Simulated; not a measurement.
# Response to strain in BN

Consider BN in the wurtzite structure (space group P6_3mc, No. 186; a = 2.555 Å, c = 4.225 Å).

Strains are applied to the cell and any free atomic positions relax.

All numbers come from plane-wave PAW DFT at the PBE level (unnamed code 420 eV), scalar-relativistic without spin-orbit coupling.

Notes on the quantities. pressure: mean of the normal stresses, compression positive; energy relative to the base: free energy F.

| variant | electron mass | shortest interatomic distance | pressure | energy relative to the base | width of the top valence band |
|---|---|---|---|---|---|
| base | 0.31 mₑ along c, 0.51 mₑ across (at K) | 1.567 Å | 0.00 GPa | 0 meV/atom | 5.37 eV |
| isotropic strain −3.00 % | 0.29 mₑ along c, 0.49 mₑ across (at K) | 1.521 Å | 40.13 GPa | +61 meV/atom | 5.86 eV |
| isotropic strain −2.40 % | 0.30 mₑ along c, 0.49 mₑ across (at K) | 1.530 Å | 30.94 GPa | +38 meV/atom | 5.76 eV |
| isotropic strain −1.80 % | 0.31 mₑ along c, 0.51 mₑ across (at K) | 1.539 Å | 22.37 GPa | +21 meV/atom | 5.66 eV |
| isotropic strain −1.20 % | 0.30 mₑ along c, 0.50 mₑ across (at K) | 1.549 Å | 14.38 GPa | +9.3 meV/atom | 5.56 eV |
| isotropic strain −0.60 % | 0.30 mₑ along c, 0.51 mₑ across (at K) | 1.558 Å | 6.93 GPa | +2.3 meV/atom | 5.46 eV |

The levels and masses belong to the bands next to the band gap. Masses are band curvatures over ±0.01 Å⁻¹ around the edge; their small, uneven changes from one strain to the next are within numerical scatter. No phonon test of stability was made.
